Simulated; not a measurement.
# Pressure series in Ge

The parent structure is Ge (space group R-3, No. 148; a = 9.851 Å, c = 5.856 Å (hexagonal axes); a cell from a computed database, its experimental status unchecked).

Cell and atoms are relaxed at each pressure. With PBEsol the volume per atom falls from 20.50 Å³ at zero pressure to 20.41 Å³ at 0.3 GPa and 20.28 Å³ at 0.7 GPa.

Levels (PAW): PBEsol (420 eV, no spin-orbit coupling); PBEsol+SOC (420 eV, with spin-orbit coupling).

Pressures by level, all at the geometries relaxed with PBEsol. The PBEsol column therefore repeats the pressures set in the relaxations; the other column shows that spin-orbit coupling leaves them unchanged at this rounding:

```tsv
case	PBEsol	PBEsol+SOC
base	0.0 GPa	0.0 GPa
pressure 0.3 GPa	0.3 GPa	0.3 GPa
pressure 0.7 GPa	0.7 GPa	0.7 GPa
```

Single points use the geometry relaxed with PBEsol. Differences between runs with and without spin-orbit coupling are approximate. Load acts through the strain it causes; cell and atoms are relaxed under it. Whether these cells are dynamically stable was not tested. This is not the structure that Ge has at room temperature and ambient pressure.
